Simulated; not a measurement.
**Ta: response to strain**

Consider Ta in the bcc (W type) structure (space group Im-3m, No. 229; relaxed with 0.1 eV smearing).

```xyz
1
Lattice="-1.6602 1.6602 1.6602 1.6602 -1.6602 1.6602 1.6602 1.6602 -1.6602" Properties=species:S:1:pos:R:3 pbc="T T T"
Ta     0.0000     0.0000     0.0000
```

Cartesian axes are those of the cell as printed.

Strains are applied to the cell and any free atomic positions relax.

Computed with Kohn–Sham DFT with the PBE functional, run with PAW and 420 eV plane waves, no SOC.

Notes on the quantities. energy relative to the base: free energy F.

```json
[
 {"uniaxial strain ε_zz (%)": "-3", "energy relative to the base (meV/atom)": "14.3"},
 {"uniaxial strain ε_zz (%)": "-2.5", "energy relative to the base (meV/atom)": "?"},
 {"uniaxial strain ε_zz (%)": "-2", "energy relative to the base (meV/atom)": "6.2"},
 {"uniaxial strain ε_zz (%)": "-1.5", "energy relative to the base (meV/atom)": "3.5"},
 {"uniaxial strain ε_zz (%)": "-1", "energy relative to the base (meV/atom)": "1.5"},
 {"uniaxial strain ε_zz (%)": "-0.5", "energy relative to the base (meV/atom)": "0.4"},
 {"uniaxial strain ε_zz (%)": "0", "energy relative to the base (meV/atom)": "0.0"}
]
```

Q: Fit ΔE = Aε² + Bε³ (ε in %) to the rows shown and predict the withheld row.

A: Least squares on the printed values gives A = 1.49 and B = -0.033 meV/atom (largest residual 0.0 meV/atom); this predicts 9.8 meV/atom, and the run gives 9.9 meV/atom, in agreement.

No phonon test of stability was made. All final runs are without spin polarisation.
